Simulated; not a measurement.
## TaCo3: response to strain

Start from TaCo$_{3}$ in the Cu3Au type structure (space group Pm-3m, No. 221; a = 3.591 Å; not spin-polarised; relaxed with 0.1 eV smearing). Axes: x, y, z lie along the cube axes.

Strains are applied to the cell and any free atomic positions relax; under biaxial strain the out-of-plane vector relaxes too.

The values are results of PBEsol, PAW, 420 eV (scalar-relativistic without spin-orbit coupling), not measurements.

Notes on the quantities. pressure: mean of the normal stresses, compression positive; energy relative to the base: free energy F.

```tsv
variant	pressure	energy relative to the base	volume per atom
base	0.0 GPa	0 meV/atom	11.57 Å³
biaxial strain −4.52 %, plane normal [001], relaxed out of plane	15.3 GPa	+70 meV/atom	11.04 Å³
biaxial strain −0.53 %, plane normal [001], relaxed out of plane	…	…	…
biaxial strain −2.02 %, plane normal [110], relaxed out of plane	7.9 GPa	+17 meV/atom	11.27 Å³
isotropic strain −1.40 %	12.6 GPa	+18 meV/atom	11.09 Å³
uniaxial strain ε_xx = −1.25 %	3.5 GPa	+2.4 meV/atom	11.43 Å³
uniaxial strain ε_yy = −0.80 %	2.2 GPa	+1.0 meV/atom	11.48 Å³
```

Problem. Fill in the withheld entries from the trend.

Solution. 
- biaxial strain −0.53 %, plane normal [001], relaxed out of plane, pressure: 1.5 GPa
- biaxial strain −0.53 %, plane normal [001], relaxed out of plane, energy relative to the base: +0.8 meV/atom
- biaxial strain −0.53 %, plane normal [001], relaxed out of plane, volume per atom: 11.51 Å³

No phonon test of stability was made. Seeded moments were not kept for the base. All final runs are without spin polarisation.
